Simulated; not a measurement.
MgSe: response to strain

The parent structure is MgSe in the rock salt structure (space group Fm-3m, No. 225; a = 5.391 Å). Axes: x, y, z lie along the cube axes.

Strains are applied to the cell and any free atomic positions relax.

All numbers come from DFT with LDA, PAW potentials and a 420 eV plane-wave cutoff, no spin-orbit coupling.

```json
[
 {"uniaxial strain ε_zz (%)": "0", "band gap (eV)": "1.72"},
 {"uniaxial strain ε_zz (%)": "0.5", "band gap (eV)": "1.68"},
 {"uniaxial strain ε_zz (%)": "1", "band gap (eV)": "?"},
 {"uniaxial strain ε_zz (%)": "1.5", "band gap (eV)": "1.62"},
 {"uniaxial strain ε_zz (%)": "2", "band gap (eV)": "1.59"},
 {"uniaxial strain ε_zz (%)": "2.5", "band gap (eV)": "1.56"},
 {"uniaxial strain ε_zz (%)": "3", "band gap (eV)": "1.54"}
]
```

Problem. Fit E_g = E₀ + Dε (ε in %) to the rows shown and predict the withheld row.

Solution. Least squares on the printed values gives E₀ = 1.71 eV, D = -60.2 meV per % of strain (largest residual 0.01 eV); this predicts 1.65 eV, and the run gives 1.65 eV, in agreement.

No phonon test of stability was made.
